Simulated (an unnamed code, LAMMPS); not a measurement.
Crystalline C, 1728 atoms, one frame of classical dynamics at 1200 K, cell scaled from the potential's lattice parameter to the PBE one and held. Cell 21.43 × 21.43 × 21.43 Å, C1728, 1728 atoms. Prepared with Erhart-Albe potential (SiC_Erhart-Albe.tersoff) run with LAMMPS: 30 ps at 1200 K at fixed volume, last frame. The 60 atoms nearest one atom, with forces from PBE, support functions at accuracy medium on the grid of 420 eV in the unnamed code on the whole cell:

```json
[
 {"x (Å)": "0.000", "y": "0.000", "z": "0.000", "Fx (eV/Å)": "1.77", "Fy": "0.30", "Fz": "1.18"},
 {"x (Å)": "-0.851", "y": "-0.884", "z": "-0.844", "Fx (eV/Å)": "-0.91", "Fy": "-0.42", "Fz": "-1.61"},
 {"x (Å)": "0.958", "y": "0.870", "z": "-0.880", "Fx (eV/Å)": "-1.45", "Fy": "0.87", "Fz": "0.60"},
 {"x (Å)": "0.872", "y": "-0.913", "z": "0.946", "Fx (eV/Å)": "0.47", "Fy": "1.37", "Fz": "-0.88"},
 {"x (Å)": "-0.852", "y": "0.937", "z": "0.943", "Fx (eV/Å)": "-0.58", "Fy": "-1.49", "Fz": "-0.74"},
 {"x (Å)": "-1.755", "y": "0.040", "z": "-1.699", "Fx (eV/Å)": "-0.19", "Fy": "-0.98", "Fz": "-0.83"},
 {"x (Å)": "-1.694", "y": "-1.819", "z": "0.041", "Fx (eV/Å)": "-3.69", "Fy": "2.36", "Fz": "-2.68"},
 {"x (Å)": "-1.730", "y": "0.017", "z": "1.807", "Fx (eV/Å)": "-1.18", "Fy": "-0.01", "Fz": "0.79"},
 {"x (Å)": "1.795", "y": "0.009", "z": "-1.758", "Fx (eV/Å)": "1.21", "Fy": "-1.88", "Fz": "-0.60"},
 {"x (Å)": "1.711", "y": "0.054", "z": "1.840", "Fx (eV/Å)": "3.46", "Fy": "-1.89", "Fz": "-1.08"},
 {"x (Å)": "0.056", "y": "1.779", "z": "-1.777", "Fx (eV/Å)": "-0.31", "Fy": "-0.66", "Fz": "1.95"},
 {"x (Å)": "0.022", "y": "1.776", "z": "1.796", "Fx (eV/Å)": "0.68", "Fy": "1.35", "Fz": "2.38"},
 {"x (Å)": "-0.013", "y": "-1.792", "z": "1.781", "Fx (eV/Å)": "0.17", "Fy": "0.76", "Fz": "1.85"},
 {"x (Å)": "-1.771", "y": "1.815", "z": "0.108", "Fx (eV/Å)": "1.10", "Fy": "-0.70", "Fz": "-2.18"},
 {"x (Å)": "1.801", "y": "-1.802", "z": "0.051", "Fx (eV/Å)": "-0.19", "Fy": "0.79", "Fz": "-0.35"},
 {"x (Å)": "1.835", "y": "1.783", "z": "0.032", "Fx (eV/Å)": "-2.17", "Fy": "0.37", "Fz": "0.89"},
 {"x (Å)": "-0.058", "y": "-1.807", "z": "-1.846", "Fx (eV/Å)": "1.56", "Fy": "-0.11", "Fz": "3.22"},
 {"x (Å)": "-2.690", "y": "0.858", "z": "-0.752", "Fx (eV/Å)": "2.17", "Fy": "3.11", "Fz": "-2.40"},
 {"x (Å)": "2.614", "y": "0.936", "z": "0.948", "Fx (eV/Å)": "2.70", "Fy": "-2.67", "Fz": "-1.04"},
 {"x (Å)": "0.887", "y": "-0.956", "z": "-2.630", "Fx (eV/Å)": "0.26", "Fy": "2.18", "Fz": "-1.21"},
 {"x (Å)": "-2.651", "y": "-0.903", "z": "0.882", "Fx (eV/Å)": "1.19", "Fy": "-0.25", "Fz": "2.68"},
 {"x (Å)": "-0.807", "y": "2.700", "z": "-0.838", "Fx (eV/Å)": "-1.59", "Fy": "-1.61", "Fz": "0.07"},
 {"x (Å)": "0.916", "y": "-2.659", "z": "-0.873", "Fx (eV/Å)": "-2.52", "Fy": "0.25", "Fz": "0.60"},
 {"x (Å)": "-0.944", "y": "-2.668", "z": "0.872", "Fx (eV/Å)": "4.06", "Fy": "-1.13", "Fz": "2.46"},
 {"x (Å)": "-0.860", "y": "0.892", "z": "-2.696", "Fx (eV/Å)": "1.25", "Fy": "-0.39", "Fz": "3.06"},
 {"x (Å)": "-0.919", "y": "-0.881", "z": "2.700", "Fx (eV/Å)": "3.01", "Fy": "-0.31", "Fz": "1.35"},
 {"x (Å)": "2.713", "y": "-0.959", "z": "-0.841", "Fx (eV/Å)": "-0.46", "Fy": "3.18", "Fz": "0.18"},
 {"x (Å)": "0.939", "y": "2.687", "z": "1.002", "Fx (eV/Å)": "-0.62", "Fy": "-0.27", "Fz": "-2.01"},
 {"x (Å)": "0.937", "y": "0.917", "z": "2.727", "Fx (eV/Å)": "-1.85", "Fy": "-0.29", "Fz": "1.95"},
 {"x (Å)": "-3.514", "y": "-0.026", "z": "0.073", "Fx (eV/Å)": "-0.58", "Fy": "0.72", "Fz": "0.69"},
 {"x (Å)": "0.024", "y": "-0.035", "z": "-3.581", "Fx (eV/Å)": "0.56", "Fy": "0.73", "Fz": "1.87"},
 {"x (Å)": "-0.025", "y": "-3.584", "z": "-0.002", "Fx (eV/Å)": "0.32", "Fy": "1.69", "Fz": "-0.60"},
 {"x (Å)": "0.058", "y": "3.584", "z": "0.094", "Fx (eV/Å)": "-0.79", "Fy": "-0.12", "Fz": "-0.76"},
 {"x (Å)": "3.615", "y": "0.013", "z": "0.041", "Fx (eV/Å)": "-1.96", "Fy": "-1.43", "Fz": "-0.32"},
 {"x (Å)": "0.074", "y": "-0.024", "z": "3.676", "Fx (eV/Å)": "-2.31", "Fy": "0.94", "Fz": "-1.69"},
 {"x (Å)": "-2.633", "y": "-0.872", "z": "-2.591", "Fx (eV/Å)": "0.06", "Fy": "-0.39", "Fz": "-1.60"},
 {"x (Å)": "0.898", "y": "2.682", "z": "-2.552", "Fx (eV/Å)": "2.11", "Fy": "1.21", "Fz": "-3.76"},
 {"x (Å)": "2.669", "y": "2.666", "z": "-0.772", "Fx (eV/Å)": "3.29", "Fy": "2.20", "Fz": "-2.16"},
 {"x (Å)": "-2.614", "y": "-2.691", "z": "-0.923", "Fx (eV/Å)": "-0.44", "Fy": "-0.47", "Fz": "2.50"},
 {"x (Å)": "2.676", "y": "-2.671", "z": "0.945", "Fx (eV/Å)": "0.40", "Fy": "-0.90", "Fz": "-0.10"},
 {"x (Å)": "-2.632", "y": "2.735", "z": "0.886", "Fx (eV/Å)": "-1.13", "Fy": "-0.17", "Fz": "1.76"},
 {"x (Å)": "0.952", "y": "-2.611", "z": "2.744", "Fx (eV/Å)": "-1.11", "Fy": "-0.51", "Fz": "-0.91"},
 {"x (Å)": "-2.616", "y": "0.866", "z": "2.771", "Fx (eV/Å)": "-1.60", "Fy": "1.80", "Fz": "-1.68"},
 {"x (Å)": "-0.876", "y": "2.730", "z": "2.657", "Fx (eV/Å)": "-0.41", "Fy": "-0.60", "Fz": "1.33"},
 {"x (Å)": "2.783", "y": "-0.798", "z": "2.649", "Fx (eV/Å)": "-2.71", "Fy": "-1.74", "Fz": "3.09"},
 {"x (Å)": "2.715", "y": "0.883", "z": "-2.726", "Fx (eV/Å)": "0.47", "Fy": "0.70", "Fz": "2.88"},
 {"x (Å)": "-0.930", "y": "-2.762", "z": "-2.694", "Fx (eV/Å)": "1.03", "Fy": "1.92", "Fz": "-0.18"},
 {"x (Å)": "-1.673", "y": "1.818", "z": "-3.473", "Fx (eV/Å)": "-2.82", "Fy": "-1.48", "Fz": "-2.90"},
 {"x (Å)": "-3.478", "y": "-1.785", "z": "-1.719", "Fx (eV/Å)": "-2.26", "Fy": "1.11", "Fz": "-0.59"},
 {"x (Å)": "1.773", "y": "-3.489", "z": "-1.711", "Fx (eV/Å)": "2.11", "Fy": "-1.70", "Fz": "-1.64"},
 {"x (Å)": "-1.754", "y": "3.480", "z": "-1.774", "Fx (eV/Å)": "1.56", "Fy": "3.75", "Fz": "1.83"},
 {"x (Å)": "-1.806", "y": "-3.434", "z": "1.830", "Fx (eV/Å)": "1.78", "Fy": "-3.61", "Fz": "-0.63"},
 {"x (Å)": "1.705", "y": "-3.539", "z": "1.787", "Fx (eV/Å)": "3.08", "Fy": "-0.06", "Fz": "1.88"},
 {"x (Å)": "1.835", "y": "-1.813", "z": "-3.477", "Fx (eV/Å)": "-1.33", "Fy": "2.73", "Fz": "-1.25"},
 {"x (Å)": "3.589", "y": "1.679", "z": "1.793", "Fx (eV/Å)": "0.54", "Fy": "4.88", "Fz": "1.35"},
 {"x (Å)": "-3.576", "y": "1.827", "z": "-1.698", "Fx (eV/Å)": "1.88", "Fy": "-2.41", "Fz": "0.19"},
 {"x (Å)": "3.580", "y": "-1.794", "z": "-1.730", "Fx (eV/Å)": "1.81", "Fy": "1.07", "Fz": "0.82"},
 {"x (Å)": "-3.552", "y": "-1.741", "z": "1.865", "Fx (eV/Å)": "1.39", "Fy": "-0.79", "Fz": "-0.81"},
 {"x (Å)": "-1.837", "y": "-1.818", "z": "-3.547", "Fx (eV/Å)": "3.62", "Fy": "1.26", "Fz": "-0.28"},
 {"x (Å)": "-3.534", "y": "1.847", "z": "1.851", "Fx (eV/Å)": "0.43", "Fy": "-1.42", "Fz": "-0.22"}
]
```
